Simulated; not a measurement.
Element substitutions in Zn

Base system: Zn in the hcp (Mg type) structure (space group P6_3/mmc, No. 194).

```
CELL_PARAMETERS angstrom
      2.64679     0.00000     0.00000
     -1.32339     2.29218     0.00000
      0.00000     0.00000     4.67938
ATOMIC_POSITIONS crystal
  Zn 0.33333 0.66667 0.75000
  Zn 0.66667 0.33333 0.25000
```

Each row replaces one element on all its sites; cell and atoms are relaxed.

All numbers come from r2SCAN, no SOC.

```
change   lattice parameter a   c/a ratio
-------  -------------------  ----------
base              5.002 bohr       1.768
Zn → Mn           4.640 bohr       1.624
Zn → In           6.299 bohr       1.648
Zn → Be           (withheld)  (withheld)
```

### Question
Complete the table.

### Answer

- Zn → Be, lattice parameter a: 4.278 bohr
- Zn → Be, c/a ratio: 1.574

Stability against distortions was not tested. For Mn and In in this form, whether it has been made was not checked. Starting moments died away, wholly or in part, for Zn → Mn; another magnetic solution may exist. All final runs are without spin polarisation. This is not the structure that Mn has at room temperature and ambient pressure. This is not the structure that In has at room temperature and ambient pressure.
